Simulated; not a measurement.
Some atoms of an NVE trajectory of TiN (rock salt; ideal stoichiometry), cell Ti32N32, started from the crystal [in the run: it stayed crystalline; mean temperature 1573 K (target 1600 K); density 5.09 g/cm³, volume +6 % from the start crystal's]; time step 1.5 fs, velocity Verlet. Method: PBE (plane waves, PAW). On the run's last frame a denser k-mesh moved the forces by 0.088 eV/Å rms, the static pressure by -0.13 GPa and the free energy by 1 meV/atom, which is about how far such values are converged.

| atom | mass (u) | x y z (Å) | v (Å/fs) | F (eV/Å) |
|---|---|---|---|---|
| N27 | 14.007 | 0.68288 4.60260 6.87190 | 0.018203 0.008729 0.013689 | 0.5471 -0.9943 -2.3369 |
| N42 | 14.007 | 7.20500 2.49222 6.55761 | -0.011154 0.009367 0.016735 | 0.3083 -1.2044 1.6852 |
| Ti46 | 47.867 | 5.04578 2.41454 6.76524 | 0.002941 0.006165 -0.003935 | 0.0488 0.2826 -1.4284 |
| Ti54 | 47.867 | 5.02196 6.45751 2.18868 | 0.003403 0.007934 -0.001122 | -0.3961 2.3306 1.6901 |

Problem. Give their positions one step later.

Solution. x' = x + vΔt + FΔt²/(2m), with 1 eV/(Å·u) = 0.0096485 Å/fs².
```
atom             x' y' z' (Å)
----  -----------------------
N27   0.71061 4.61492 6.89062
N42   7.18851 2.50533 6.58402
Ti46  5.05020 2.42385 6.75901
Ti54  5.02697 6.46994 2.18738
```
